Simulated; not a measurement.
Surface energy of the (0001) surface of rhombohedral Sb in its 1x1 cell, outermost plane spacing 1.54 Å in the ideal cut, worked from total energies, which count from the potentials' own zero.

Computed with PBE with D3(BJ) dispersion (plane waves to 420 eV, PAW).

Set-up: 8 atoms, 12.6 Å thick at the start; mesh 10x10x1; 0.1 eV smearing; dipole correction on; all atoms relaxed; held to the start's symmetry, so lower structures may exist; no spin, no spin-orbit, no U.

```json
[
 {"quantity": "slab, Sb8", "value": "-51878.7563 eV"},
 {"quantity": "bulk cell, Sb2, on the slab's in-plane mesh", "value": "-12969.9067 eV"},
 {"quantity": "area of one face", "value": "16.171 Å²"}
]
```

Problem. What surface energy follows, as the mean over the slab's two faces?

Solution. the slab holds N = 4 bulk cells, so E(slab) − N·E(bulk) = 0.871 eV. Divided by 2A = 32.34 Å² this is 26.9 meV/Å², and with 1 eV/Å² = 16.02 J/m², γ = 0.43 J/m².
